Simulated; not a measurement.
zinc-blende ZnSe (1 1 0) on cubic SrTiO3 (1 1 0) (film strained to the substrate, started from cuts of the bulks and a machine-learned relaxation; metallic at this level, with no gap by band count; slabs Sr4Ti4O14 and Se6Zn6, which can lie off the formulas)

A periodic stack without vacuum, zinc-blende ZnSe (1 1 0) on cubic SrTiO3 (1 1 0) (film strained to the substrate, started from cuts of the bulks and a machine-learned relaxation; metallic at this level, with no gap by band count; slabs Sr4Ti4O14 and Se6Zn6, which can lie off the formulas): substrate slab Sr4Ti4O14, film Se6Zn6, surface cells [[0, 1], [-1, 0]] and [[1, 0], [0, 1]], film strained by -2.9 and -2.9 %, outermost planes O/O and SeZn/SeZn as cut, which need not be the usual terminations and here leave the substrate slab with two O atoms more than SrTiO3 has.

The start was prepared with a machine-learned potential, and the result is one local minimum, with the in-plane cell held and forces under 0.04 eV/Å; the film can end far from its bulk form. One O atom of the substrate has also bonded to a Se atom of the film, a contact shorter than any of those listed below.

Computed with PBE (plane waves to 420 eV, PAW). No spin–orbit coupling; the runs are not spin-polarised; PBE gaps are too small against experiment. Its k-point mesh 4×6×1, Fermi–Dirac width 0.05 eV.

```
Item                                                                                        Value
--------------------------------------------------------------------------------  ---------------
interface area                                                                            21.9 Å²
period                                                                                    25.83 Å
heights between the nearest atoms of the two slabs at the two interfaces          0.45 and 1.33 Å
O–Zn contacts across the interfaces within 1.22 times the sum of covalent radii    4, mean 1.96 Å
Ti–Zn contacts across the interfaces within 1.22 times the sum of covalent radii   1, mean 2.72 Å
Se–Sr contacts across the interfaces within 1.22 times the sum of covalent radii   1, mean 3.57 Å
Sr–Zn contacts across the interfaces within 1.22 times the sum of covalent radii   1, mean 3.53 Å
```

```xyz
34
Lattice="5.5670 -0.0001 0.1929 -0.0029 3.9360 0.0806 1.8010 2.1638 25.9611" Properties=species:S:1:pos:R:3 pbc="T T T"
Sr     1.0638     3.9362     2.1373
Ti     3.9545     1.9814     2.6579
O      2.5615     1.9777     1.4221
O      5.2830     1.9763     1.3152
O      4.0235     3.9037     2.9275
Sr     4.0282     3.8569     5.4903
Ti     1.2130     1.8878     5.2698
O      5.6280     1.9124     4.0732
O      2.8299     1.9044     4.3567
O      1.2396     3.8469     5.5767
Sr     1.1288     3.7945     8.1267
Ti     3.9321     1.8239     8.2734
O      2.4979     1.8447     7.1706
O      5.2615     1.8521     6.9194
O      4.0219     3.7861     8.5014
Sr     4.0718     3.7227    11.1474
Ti     1.1724     1.7702    10.9003
O      5.6537     1.7953     9.6795
O      2.9187     1.7815    10.0862
O      1.3514     3.7297    11.0832
O      3.1042     3.0969    13.6955
O      5.3688     1.7303    12.4543
Se     2.5910     4.7305    14.2330
Se     5.6163     2.5210    16.4237
Se     2.7679     4.3883    18.5207
Se     5.4874     2.3763    20.5611
Se     2.5893     4.2777    22.7285
Se     5.7956     2.2376    24.3658
Zn     7.0807     4.4922    16.6476
Zn     4.8284     2.0938    14.1862
Zn     6.9582     4.3408    20.8065
Zn     4.2123     2.4193    18.4834
Zn     5.6862     4.1723    25.8968
Zn     4.0735     2.3079    22.6410
```
